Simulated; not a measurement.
## What pressure 0.3 GPa does to V2O5

Start from V2O5 (space group Pmmn, No. 59; a = 3.537 Å, b = 11.515 Å, c = 4.365 Å; layered, stacked along the Cartesian z axis).

Perturbation: cell and atoms relaxed at a pressure of 0.3 GPa.

Method: PBEsol (PAW, no spin-orbit coupling). Settings: 8×3×6 k-points, 0.05 eV Fermi–Dirac smearing.

```csv
quantity,base,changed,shift
volume per atom,12.70 Å³,12.56 Å³,-0.14 Å³
density,3.40 g/cm³,3.44 g/cm³,+0.04 g/cm³
enthalpy H = E + PV relative to the base's energy,–,+0.02 eV/atom,–
band gap (an upper bound: an edge found on the path is not a true extremum; the changed cell),1.82 eV,1.77 eV,-0.05 eV
```

Final structure:

```
CELL_PARAMETERS angstrom
      3.53581     0.00000     0.00000
      0.00000    11.52815     0.00000
      0.00000     0.00000     4.31341
ATOMIC_POSITIONS crystal
  V  0.00000 0.14850 0.88785
  V  0.00000 0.85150 0.88785
  V  0.50000 0.35150 0.11215
  V  0.50000 0.64850 0.11215
  O  0.00000 0.00000 0.99308
  O  0.50000 0.50000 0.00692
  O  0.00000 0.14647 0.52179
  O  0.00000 0.85353 0.52179
  O  0.50000 0.35353 0.47821
  O  0.50000 0.64647 0.47821
  O  0.50000 0.18154 0.99434
  O  0.50000 0.81846 0.99434
  O  0.00000 0.31846 0.00566
  O  0.00000 0.68154 0.00566
```

Load acts through the strain it causes; cell and atoms are relaxed under it. No phonon test of stability was made. Starting moments on the base died away, as expected for V⁵⁺ with its empty d shell, so the final runs are not spin-polarised. No dispersion term is included in the PBEsol runs.
